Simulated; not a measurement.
The reference is CdS in the zinc blende structure (space group F-43m, No. 216).

```
CdS
1.0
    0.00000     2.96355     2.96355
    2.96355     0.00000     2.96355
    2.96355     2.96355     0.00000
S Cd
1 1
Direct
  0.75000   0.75000   0.75000
  0.00000   0.00000   0.00000
```

Cartesian axes are those of the cell as printed.

Level of theory: PBE/PAW, without spin-orbit coupling, earlier PAW set.

Modification: a pure shear with ε_yz = ε_zy = -0.0381; the atoms relax in the strained cell.

Q: Predict the stress tensor and what it implies for the stiffness.

A: Stress of the strained cell less that of the base (GPa, compression positive):
```
  -0.08    0.00    0.00
   0.00   -0.04    1.98
   0.00    1.98   -0.04
```

Then −Δσ/γ with γ = 2ε = -0.0762 gives secant stiffness values (nonlinear terms included at this strain): C44 ≈ 26 GPa.

As a check, the harmonic strain energy −½ V₀ Δσ:ε is 12 meV/atom; the computed energy rise is 12 meV/atom.

Whether these cells are dynamically stable was not tested.
